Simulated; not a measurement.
**Sn2Rh3S2: element substitutions**

Base system: Sn2Rh3S2 (space group R-3m, No. 166; a = 5.629 Å, c = 13.275 Å (hexagonal axes); a cell from a computed database, its experimental status unchecked).

Each row replaces one element on all its sites; cell and atoms are relaxed.

Calculations: DFT with PBEsol, PAW potentials and a 420 eV plane-wave cutoff, without spin-orbit coupling.

| case | c/a ratio | density |
|---|---|---|
| base | 2.358 | 8.35 g/cm³ |
| S → O | 2.279 | 8.66 g/cm³ |
| Sn → Si | [?] | 6.91 g/cm³ |
| Sn → Ni | 2.113 | [?] |

Question: What belongs in the blanks?

Answer: 
- Sn → Si, c/a ratio: 2.231
- Sn → Ni, density: 8.38 g/cm³

No phonon test of stability was made. As relaxed here, Sn2Rh3O2, Rh3Si2S2 and Ni2Rh3S2 are hypothetical phases, not in the database extracts checked. Seeded moments were not kept for Sn → Ni. No Hubbard U is applied, and correlation can decide whether such a compound is a metal. All final runs are without spin polarisation. An odd electron count without spin: Sn2Rh3O2, Sn2Rh3S2, Rh3Si2S2 and Ni2Rh3S2. Sn2Rh3S2 has a high density of states at the Fermi level and may be magnetic at this level.
